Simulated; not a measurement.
# A computed series for ZnSiP2: response to strain

Consider ZnSiP$_{2}$ in the chalcopyrite structure (space group I-42d, No. 122; a = 5.3531 Å, c = 10.4452 Å). Axes: x, y, z lie along a, b, c of the conventional cell.

Strains are applied to the cell and any free atomic positions relax.

Method: Kohn–Sham DFT with the PBEsol functional, run with PAW and 420 eV plane waves, without spin-orbit coupling.

Notes on the quantities. energy relative to the base: free energy F.

| uniaxial strain ε_zz (%) | energy relative to the base (meV/atom) |
|---|---|
| -3 | 7.6 |
| -2.25 | 4.3 |
| -1.5 | 1.9 |
| -0.75 | ? |
| 0 | 0.0 |

Question: Fit ΔE = Aε² + Bε³ (ε in %) to the rows shown and predict the withheld row.

Answer: Least squares on the printed values gives A = 0.855 and B = 0.0033 meV/atom (largest residual 0.0 meV/atom); this predicts 0.5 meV/atom, and the run gives 0.5 meV/atom, in agreement.

No phonon test of stability was made.
